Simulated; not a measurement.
Functionals compared on a slab of composition Si2Ni (12 atoms a cell), a constructed model, named by its composition alone, at the in-plane lattice given, in the program (plane waves, PAW). The structure was relaxed with PBE; the other rows are single points on it. Cutoff 420 eV (500 eV for r2SCAN).

End structure:

```xyz
12
Lattice="3.8226 0.0000 0.0000 -1.9113 3.3105 0.0000 0.0000 0.0000 28.0000" Properties=species:S:1:pos:R:3 pbc="T T T"
Si     1.9113     1.1035     8.0426
Ni     0.0000     0.0000     8.7561
Si     0.0000     2.2070     9.4967
Si     0.0000     0.0000    11.0761
Ni     0.0000     2.2070    11.8747
Si     1.9113     1.1035    12.6903
Si     0.0000     2.2070    14.2338
Ni     1.9113     1.1035    15.0493
Si     0.0000     0.0000    15.8480
Si     1.9113     1.1035    17.4274
Ni     0.0000     0.0000    18.1680
Si     0.0000     2.2070    18.8815
```

Model: 12-atom slab, 9x9x1 mesh, Fermi-Dirac 0.1 eV, dipole correction, all atoms relaxed; held to the start's symmetry, so lower structures may exist; no spin (magnetic order not tried), no spin-orbit, no U. These notes are the PBE run's.

| functional | work function of the top face (eV) | rough cost of the single point |
|---|---|---|
| PBE | 4.54 | – |
| r2SCAN | … | around 50 core-seconds (rough) |

**Question.** Complete the blanks.

**Answer.** 
- r2SCAN, work function of the top face (eV): 4.64

The program is a code for electronic structure.
